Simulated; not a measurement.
**OH on the 1x1 (110) surface of zinc-blende GaAs (cut with top plane As + Ga), one in a 1x1 cell, started at the site 'top As'**

Host crystal: zinc-blende GaAs, with a band gap (PBE, scalar-relativistic without spin-orbit coupling).

Level of theory: PBE (plane waves to 420 eV, PAW).

Model: 12-atom slab, 8.6 Å thick at the start under the adsorbate (thin: gaps and levels are the slab's own), 6x4x1 mesh, Fermi-Dirac 0.01 eV, dipole correction, 4 atoms held, the rest relaxed; no symmetry held; spin-polarised, ending with about 0.1 μB a cell, a value that depends on the mesh; orders that need a larger cell were not tried, no spin-orbit, no U, no dispersion correction. The slab shows no gap over 0.04 eV on its mesh. At the end it is bonded to As. In PBE this state lies 1.05 eV over the lowest of the starts that converged ('top Ga').

```json
{
  "adsorption energy against H2O(g) − ½ H2(g)": "1.50 eV",
  "work_function_of_the_top_face": "4.03 eV",
  "change_of_the_step_from_the_bottom_to_the_top_vacuum_level_against_the_clean_slab": "-0.27 eV",
  "energy_released_by_relaxation": "0.59 eV",
  "height of the binding atom over the mean of the host atoms within 0.3 Å of the top one": "1.321 Å",
  "nearest_host_atoms_of_the_binding_atom": "As at 1.89 Å, Ga at 3.58 Å, Ga at 3.62 Å",
  "largest_move_of_a_host_atom": "0.21 Å",
  "note": "in the relaxation the adsorbate left its starting site by 1.5 Å",
  "cost": "roughly 21 core-minutes"
}
```

A negative adsorption energy means that the adsorbate is more stable on the surface than in its reference.
